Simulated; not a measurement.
Base system: ZrSi in the rock salt structure (space group Fm-3m, No. 225; a = 5.341 Å; a hypothetical phase, not in the database extracts checked). Axes: x, y, z lie along the cube axes.

Level of theory: PBEsol, no spin-orbit coupling.

Strains are applied to the cell and any free atomic positions relax; under biaxial strain the out-of-plane vector relaxes too.

One change was made to it. Results:

```tsv
quantity	base	after
band gap	zero	zero
pressure (mean of the normal stresses, compression positive)	0.0 GPa	3.6 GPa
energy relative to the base (free energy F)	0 meV/atom	+13 meV/atom
shortest interatomic distance	2.671 Å	2.600 Å
```

Task: Which of these changes matches the shifts?
A) uniaxial strain ε_xx = −2.66 %
B) uniaxial strain ε_yy = −1.30 %
C) biaxial strain −2.73 %, plane normal [110], relaxed out of plane
D) strain tensor (xx, yy, zz, yz, xz, xy) = (+0.82, +1.25, −0.84, +0.22, +0.26, −1.17) %

Result: A, uniaxial strain ε_xx = −2.66 %. For comparison, the energy relative to the base in the other runs: uniaxial strain ε_yy = −1.30 % gives +3.0 meV/atom; biaxial strain −2.73 %, plane normal [110], relaxed out of plane gives +18 meV/atom; strain tensor (xx, yy, zz, yz, xz, xy) = (+0.82, +1.25, −0.84, +0.22, +0.26, −1.17) % gives +5.2 meV/atom.

Without a gap, meshes like the base's 15×15×15 leave anisotropic stresses uncertain by several tenths of a GPa, and small strain energies with them. No phonon test of stability was made. The final runs are not spin-polarised.
